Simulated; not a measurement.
Results of PBE-D3(BJ) (plane waves, PAW) for AlB2-type YSi2.

Numerical settings: plane-wave cutoff 500 eV, scalar-relativistic PAW data made under PBE.

Computed at the level's own relaxed cell.

Question: Estimate the equilibrium volume per atom, equilibrium lattice constant a and lattice parameter c that the calculation returns.

Answer: 
equilibrium volume per atom: 18.44 Å³/atom
equilibrium lattice constant a: 4.055 Å
lattice parameter c: 3.886 Å

Note: the relaxation could not lower the start's symmetry, so the cell can be a saddle point above a distorted one.

Static lattice: no zero-point or thermal effects.
